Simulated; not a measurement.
Input and output of a self-consistent single point for GaN (Fm-3m, 2 atoms in the cell) (unnamed code).

Method of the run: PBEsol, default PAW files made with PBE (plane waves; the unnamed code).

The change in words: lattice scaled by 0.98; kpoints.mp_grid.grid: 10 10 10 → 7 7 7. Reference geometry:
```
CELL_PARAMETERS angstrom
      0.00000     2.14164     2.14164
      2.14164     0.00000     2.14164
      2.14164     2.14164     0.00000
ATOMIC_POSITIONS crystal
  Ga 0.00000 0.00000 0.00000
  N  0.50000 0.50000 0.50000
```

Reference input (self-consistent single point, DFT, PBEsol, plane waves, default PAW files made with PBE): basis.ecutwfc = 420 eV; kpoints.mp_grid.grid = 10 10 10; hamiltonian.xc = pbesol; hamiltonian.pseudopotentials = {kind: paw} (the program's default PAW files); scf.occupations.method = fermi_dirac; scf.occupations.width = 0.01 eV. This run's input differs from it in these lines:

Unnamed-code input:
```diff
@@ -3,5 +3,5 @@
   lattice:
-    - [0.000000, 2.141641, 2.141641]
-    - [2.141641, 0.000000, 2.141641]
-    - [2.141641, 2.141641, 0.000000]
+    - [0.000000, 2.098808, 2.098808]
+    - [2.098808, 0.000000, 2.098808]
+    - [2.098808, 2.098808, 0.000000]
   atoms:
@@ -13,3 +13,3 @@
   mp_grid:
-    grid: [10, 10, 10]
+    grid: [7, 7, 7]
 hamiltonian:
```

The program printed (abridged):

```
SCF iter   1: F=—  HF=-4121.992174 eV  |F-HF|=—  |Δ(HF+E_count)|=         —  Δρ=1.33e-2  dr2=3.09e-2  ethr=1.77e-3  ⟨swp⟩=4.5  Hψ=1394  notcnv=0
all-band conjugate gradients solve this SCF's bands
preconditioner: auto → none
SCF iter   2: F=—  HF=-4121.983847 eV  |F-HF|=—  |Δ(HF+E_count)|=   8.33e-3  Δρ=4.85e-3  dr2=4.67e-3  ethr=1.72e-4  ⟨swp⟩=2.0  Hψ=499  notcnv=0
SCF iter   3: F=—  HF=-4121.982610 eV  |F-HF|=—  |Δ(HF+E_count)|=   1.24e-3  Δρ=1.11e-3  dr2=9.21e-5  ethr=2.59e-5  ⟨swp⟩=2.1  Hψ=419  notcnv=0
SCF iter   4: F=—  HF=-4121.982524 eV  |F-HF|=—  |Δ(HF+E_count)|=   8.55e-5  Δρ=3.60e-4  dr2=8.54e-6  ethr=5.12e-7  ⟨swp⟩=2.0  Hψ=492  notcnv=0
iter 5 did not close the SCF: its close was put off for the readings that it lacked (scf_convergence_deferred on its scf_iter line)
SCF iter   5: F=-4121.982522 eV  HF=-4121.982522 eV  |F-HF|=2.77e-8  |Δ(HF+E_count)|=   2.58e-6  Δρ=2.76e-5  dr2=8.98e-8  ethr=4.74e-8  ⟨swp⟩=2.0  Hψ=418  notcnv=0
SCF iter   6: F=-4121.982522 eV  HF=-4121.982522 eV  |F-HF|=4.63e-10  |Δ(HF+E_count)|=   5.27e-9  Δρ=4.11e-6  dr2=9.94e-10  ethr=4.99e-10  ⟨swp⟩=2.5  Hψ=895  notcnv=0
SCF 1 converged in 6 iterations: F = -4121.982522 eV  dr2 = 9.94e-10
Free energy (F): -4121.982522 eV
Internal energy: -4121.982522 eV  (E = F + TS)
E sigma→0 (E₀):  -4121.982522 eV
Fermi energy:    13.912421 eV
--- Forces (eV/Å), atoms counted from 1 ---
  atom   1  Ga    -0.00000000     0.00000000     0.00000000
  atom   2  N      0.00000000     0.00000000    -0.00000000
--- Stress (GPa, compression-positive) ---
        3.670715       0.000000      -0.000000
        0.000000       3.670715      -0.000000
       -0.000000       0.000000       3.670715
  P = ⅓ Tr σ = 3.6707 GPa (36.707 kbar)
  The stress holds the Pulay correction. Without it, at fixed plane waves, as pw.x and ABINIT print it: P = 3.0021 GPa
```

The run converged in 6 iterations. Against the reference run the free energy falls by 9.3 meV/atom, the pressure goes from -9.42 to 3.67 GPa and the gap on the mesh goes from 0.304 to 1.067 eV.

The starting cell comes from a database of computed structures (which also holds hypothetical and non-ambient phases and stackings), without a prior relaxation at this level. Its lattice was rescaled by up to half a per cent. For this run, on top of that: lattice scaled by 0.98. With a pressure of about 4 GPa the cell is away from its equilibrium volume at this level. The unnamed code's pressure includes its estimate of the finite-basis (Pulay) stress. Without the estimate this run gives 3.00 GPa. Another mesh or the band path of this cell gives a smaller gap, so this value is not converged in the mesh.
